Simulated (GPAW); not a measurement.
# Short convergence ladders for NaI (Fm-3m, 2 atoms in the cell)

```
CELL_PARAMETERS angstrom
      0.00000     3.24471     3.24471
      3.24471     0.00000     3.24471
      3.24471     3.24471     0.00000
ATOMIC_POSITIONS crystal
  Na 0.00000 0.00000 0.00000
  I  0.50000 0.50000 0.50000
```

Base method: LDA (Perdew-Wang 92), GPAW PAW datasets LDA (gpaw-data 1.0.1) (plane waves; GPAW).

Base settings: mode = pw; ecut = 850 eV; xc = LDA; kpts = 3 3 3; mesh shift (steps) = 0 0 0; occupations.name = fermi-dirac; occupations.width = 0.01 eV; nbands = -8; convergence.bands = -6; symmetry.symmorphic = false.

**Zone-centre phonons against the SCF threshold**

In this ladder: occupations.width = 0 eV; symmetry.symmorphic = default; symmetry.tolerance = default; symmetry.point_group = false; displacement = 0.02 Å. Moved along: convergence.density, convergence.eigenstates.

The mesh stays at the base's, so the ladder's end is converged at best in this setting alone.

Frequencies are those of the unrelaxed cell, without the LO-TO term of polar crystals.

Only quantities that move along the ladder and can be compared are tabulated.

| convergence.energy | highest zone-centre frequency (cm⁻¹) |
|---|---|
| 7e-05 eV/electron | 95.8 |
| 7e-07 eV/electron | 94.1 |
| 7e-09 eV/electron | 94.2 |
| 7e-13 eV/electron | 94.3 |

Coarsest convergence.energy that holds the highest zone-centre frequency within 1 cm⁻¹ of the last step, with all finer ones: 7e-07 eV/electron; the step before is off by 1.6 cm⁻¹.

**The force threshold of a relaxation**

On NaI (I4mm, 2 atoms in the cell): one atom moved by 0.15 angstrom.

In this ladder: convergence.density = 1e-05 e/electron; optimizer = BFGS.

The mesh stays at the base's, so the ladder's end is converged at best in this setting alone.

Only quantities that move along the ladder and can be compared are tabulated.

| fmax | free energy less the last step's (meV/atom) | largest force left (eV/Å) | relaxation steps |
|---|---|---|---|
| 0.2 eV/Å | 3.78 | 0.1064 | 0 |
| 0.05 eV/Å | 0.02 | 0.0082 | 2 |
| 0.02 eV/Å | 0.02 | 0.0082 | 2 |
| 0.001 eV/Å | 0.00 | 0.0005 | 3 |

Coarsest fmax that holds the largest force left within 0.02 eV/Å of the last step, with all finer ones: 0.05 eV/Å; the step before is off by 0.11 eV/Å.

Coarsest fmax that holds the free energy within 0.5 meV/atom of the last step, with all finer ones: 0.05 eV/Å; the step before is off by 3.8 meV/atom.

On the base run: the starting cell has typed, rounded lattice constants, without a prior relaxation at this level. Its lattice was rescaled by up to half a per cent.
